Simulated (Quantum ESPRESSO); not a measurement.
# Convergence test for Sr3MgO4 (Pmmm, 8 atoms in the cell)

```xyz
8
Lattice="3.5070 0.0000 0.0000 0.0000 5.0758 0.0000 0.0000 0.0000 7.1177" Properties=species:S:1:pos:R:3 pbc="T T T"
Sr     1.7535     2.5379     1.7001
Sr     1.7535     2.5379     5.4176
Sr     0.0000     0.0000     3.5588
Mg     0.0000     0.0000     0.0000
O      0.0000     2.5379     3.5588
O      1.7535     0.0000     5.5658
O      1.7535     0.0000     1.5519
O      0.0000     2.5379     0.0000
```

Computed with LDA (PZ), GBRV 1.5 ultrasoft (LDA) pseudopotentials (plane waves; Quantum ESPRESSO 7.5).

The starting cell comes from a database of computed structures (which also holds hypothetical and non-ambient phases and stackings), without a prior relaxation at this level. In the base run, with a pressure of about -7 GPa the cell is away from its equilibrium volume at this level.

Held fixed: occupations = fixed; potentials = {Sr: sr_lda_v1.uspp.F.UPF, Mg: mg_lda_v1.4.uspp.F.UPF, O: o_lda_v1.2.uspp.F.UPF}; K_POINTS = automatic 7 4 3 0 0 0; nbnd = 38; conv_thr = 1e-08 Ry; mixing_beta = 0.5. Moved along with it: ecutrho.

ΔF is the free energy per atom less that of the last row (80 Ry).

```json
[
 {"ecutwfc": "16 Ry", "ΔF (meV/atom)": "7469.1", "pressure (GPa)": "-236.38", "largest force (eV/Å)": "0.544", "gap on the mesh (eV)": "2.230", "plane waves": "938", "iterations": "10"},
 {"ecutwfc": "20 Ry", "ΔF (meV/atom)": "2308.0", "pressure (GPa)": "-100.07", "largest force (eV/Å)": "0.421", "gap on the mesh (eV)": "2.730", "plane waves": "1311", "iterations": "11"},
 {"ecutwfc": "24 Ry", "ΔF (meV/atom)": "677.1", "pressure (GPa)": "-42.53", "largest force (eV/Å)": "0.136", "gap on the mesh (eV)": "2.784", "plane waves": "1722", "iterations": "12"},
 {"ecutwfc": "28 Ry", "ΔF (meV/atom)": "177.6", "pressure (GPa)": "-19.24", "largest force (eV/Å)": "0.112", "gap on the mesh (eV)": "2.827", "plane waves": "2168", "iterations": "10"},
 {"ecutwfc": "32 Ry", "ΔF (meV/atom)": "…", "pressure (GPa)": "-10.68", "largest force (eV/Å)": "0.132", "gap on the mesh (eV)": "2.831", "plane waves": "2628", "iterations": "11"},
 {"ecutwfc": "36 Ry", "ΔF (meV/atom)": "…", "pressure (GPa)": "-7.99", "largest force (eV/Å)": "0.136", "gap on the mesh (eV)": "2.835", "plane waves": "3170", "iterations": "11"},
 {"ecutwfc": "40 Ry", "ΔF (meV/atom)": "6.8", "pressure (GPa)": "-7.41", "largest force (eV/Å)": "0.136", "gap on the mesh (eV)": "2.836", "plane waves": "3677", "iterations": "11"},
 {"ecutwfc": "46 Ry", "ΔF (meV/atom)": "5.8", "pressure (GPa)": "-7.47", "largest force (eV/Å)": "0.136", "gap on the mesh (eV)": "2.836", "plane waves": "4528", "iterations": "11"},
 {"ecutwfc": "52 Ry", "ΔF (meV/atom)": "3.4", "pressure (GPa)": "-7.51", "largest force (eV/Å)": "0.136", "gap on the mesh (eV)": "2.837", "plane waves": "5455", "iterations": "11"},
 {"ecutwfc": "60 Ry", "ΔF (meV/atom)": "1.40", "pressure (GPa)": "-7.43", "largest force (eV/Å)": "0.136", "gap on the mesh (eV)": "2.837", "plane waves": "6742", "iterations": "11"},
 {"ecutwfc": "70 Ry", "ΔF (meV/atom)": "0.88", "pressure (GPa)": "-7.40", "largest force (eV/Å)": "0.136", "gap on the mesh (eV)": "2.837", "plane waves": "8482", "iterations": "12"},
 {"ecutwfc": "80 Ry", "ΔF (meV/atom)": "0.00", "pressure (GPa)": "-7.44", "largest force (eV/Å)": "0.136", "gap on the mesh (eV)": "2.837", "plane waves": "10379", "iterations": "12"}
]
```

Task: Complete the blanks.

Result: 
- 32 Ry, ΔF (meV/atom): 40.7
- 36 Ry, ΔF (meV/atom): 10.8
